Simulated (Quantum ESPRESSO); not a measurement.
# Parameter sweep on Os (P6_3/mmc, 2 atoms in the cell)

```yaml
crystal:
  lattice:
    - [2.71098, 0.00000, 0.00000]
    - [-1.35549, 2.34778, 0.00000]
    - [0.00000, 0.00000, 4.27093]
  atoms:
    - { symbol: Os, position: [0.33333, 0.66667, 0.25000] }
    - { symbol: Os, position: [0.66667, 0.33333, 0.75000] }
```

Base run A: PBE, PSlibrary ultrasoft (PBE) pseudopotentials (Quantum ESPRESSO), self-consistent single point.

Its settings: ecutwfc = 60 Ry; ecutrho = 360 Ry; occupations = smearing; smearing = gaussian; degauss = 0.019992 Ry; potentials = {Os: Os.pbe-spn-rrkjus_psl.1.0.0.UPF}; K_POINTS = automatic 9 9 5 0 0 0; conv_thr = 1e-10 Ry.

The starting cell comes from a database of computed structures (which also holds hypothetical and non-ambient phases and stackings), without a prior relaxation at this level. Its lattice was rescaled by a random factor within 2.5 % of one. Spin polarisation is off. In the base run, with a pressure of about 21 GPa the cell is away from its equilibrium volume at this level.

ΔF is the free energy per atom less that of run A. 

Run A gave: pressure (GPa) 21.01; TS (meV/atom) 18.9; k-points 36.

Runs:
- B: degauss, K_POINTS = 0.002205 Ry, automatic 6 6 4 0 0 0
- C: degauss, K_POINTS = 0.0073499 Ry, automatic 6 6 4 0 0 0
- D: degauss, K_POINTS = 0.02205 Ry, automatic 6 6 4 0 0 0
- E: degauss, K_POINTS = 0.002205 Ry, automatic 8 8 4 0 0 0
- F: degauss, K_POINTS = 0.0073499 Ry, automatic 8 8 4 0 0 0
- G: degauss, K_POINTS = 0.02205 Ry, automatic 8 8 4 0 0 0
- H: degauss, K_POINTS = 0.002205 Ry, automatic 9 9 5 0 0 0
- I: degauss, K_POINTS = 0.0073499 Ry, automatic 9 9 5 0 0 0
- J: degauss, K_POINTS = 0.02205 Ry, automatic 9 9 5 0 0 0
- K: degauss, K_POINTS = 0.002205 Ry, automatic 11 11 6 0 0 0
- L: degauss, K_POINTS = 0.0073499 Ry, automatic 11 11 6 0 0 0
- M: degauss, K_POINTS = 0.02205 Ry, automatic 11 11 6 0 0 0

Question: What does run I change against A?

Answer: The free energy goes up by 8.6 meV/atom and the pressure goes from 21.01 to 20.90 GPa.

Question: What does run K change against A?

Answer: The free energy goes up by 30.3 meV/atom and the pressure goes from 21.01 to 21.26 GPa.

```tsv
run	ΔF (meV/atom)	pressure (GPa)	TS (meV/atom)	k-points
A	0.00	21.01	18.9	36
B	64.4	22.11	1.2	21
C	61.0	22.12	5.3	21
D	44.8	22.30	34.8	21
E	1.55	20.84	0.4	30
F	0.49	20.85	2.2	30
G	-8.3	21.02	20.1	30
H	10.7	20.89	0.8	36
I	8.6	20.90	3.3	36
J	-2.0	21.05	22.8	36
K	30.3	21.26	0.3	64
L	29.0	21.29	3.4	64
M	13.6	21.52	32.7	64
```
